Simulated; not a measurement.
Consider Ca(OH)₂ (space group P-3m1, No. 164; a = 3.561 Å, c = 4.768 Å; layered).

Levels (PAW): PBEsol (420 eV, without spin-orbit coupling); HSE06 (420 eV, without spin-orbit coupling).

Its gap is 4.19 eV with PBEsol and 6.11 eV with HSE06.

Perturbation: a hydrostatic pressure of 1.5 GPa.

With PBEsol the gap becomes 4.34 eV.

Q: If the HSE06 correction stayed the same, what would the HSE06 gap be, and what does the HSE06 run give?

A: A rigid correction of +1.92 eV gives 6.26 eV. The HSE06 run gives 6.27 eV, so the two effects roughly add.

Single points use the geometry relaxed with PBEsol. Load acts through the strain it causes; cell and atoms are relaxed under it. Whether these cells are dynamically stable was not tested. No dispersion term is included in the PBEsol runs.
